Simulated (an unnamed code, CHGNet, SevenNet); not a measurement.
# Ca4Sb2O (I4/mmm, No. 139; start mp-13660): properties by level of theory

```json
[
 {"level (code)": "CHGNet 0.3.0 (CHGNet)", "lattice parameter a (Å)": "4.718", "lattice parameter c (Å)": "16.119"},
 {"level (code)": "SevenNet-0 (SevenNet)", "lattice parameter a (Å)": "4.720", "lattice parameter c (Å)": "16.331"},
 {"level (code)": "PBEsol (unnamed code)", "lattice parameter a (Å)": "4.640", "lattice parameter c (Å)": "16.122"}
]
```

Caveats: the relaxation could not lower the start's symmetry, so the cell can be a saddle point above a distorted one (CHGNet 0.3.0, SevenNet-0, PBEsol). The unnamed code's density-functional and Hartree–Fock values are scalar-relativistic unless marked +SOC, with PAW data made under PBE.

The computed numbers hold no vibrational or temperature effects.

A start named mp-… is a Materials Project structure, which can be a computed phase never made.

The unnamed code is a first-principles code.
